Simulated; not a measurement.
The starting structures come from a database of crystals and need not be the phases stable at ambient conditions.

 Where the default PAW files enter, the runs use the earlier of the program's two default sets.

Consider the following.

```
O2Si
1.0
    4.11412     0.00000     0.00000
    0.00000     4.52716     0.00000
    0.00000     0.00000     5.08125
Si O
4 8
Direct
  0.50000   0.75000   0.34769
  0.50000   0.25000   0.65231
  0.00000   0.25000   0.15231
  0.00000   0.75000   0.84769
  0.73090   0.57997   0.61758
  0.26910   0.42003   0.38242
  0.76910   0.07997   0.88242
  0.23090   0.92003   0.11758
  0.23090   0.42003   0.88242
  0.76910   0.57997   0.11758
  0.26910   0.92003   0.61758
  0.73090   0.07997   0.38242
```

Space group of this cell: Pbcn. The cell is taken as given; by r2SCAN its mean pressure is -9.8 GPa.

These are r2SCAN (plane waves, PAW) values and carry that method's errors.

The current runs along the normal of the first two printed vectors; no spin-orbit coupling. Scaled by the factor s: the length along the current (ions clamped). Meshes 8×8×6 and 8×8 across the current in all rows.

```
s     mean pressure (GPa)  band gap (eV)
----  -------------------  -------------
0.97                 -0.2              ?
1.00                 -9.8           6.20
1.03                -17.7           5.59
```

Task: Take the slope of the band gap against ln s from the two given rows, extrapolate to s = 0.97, and say what the run there gives.

Result: Slope = (5.59 − 6.20) / ln 1.03 = -20.6 eV. The line gives 6.20 + (-20.6) × ln 0.97 = 6.83 eV. The run gives 6.84 eV, on the line within the rounding of the printed gaps.
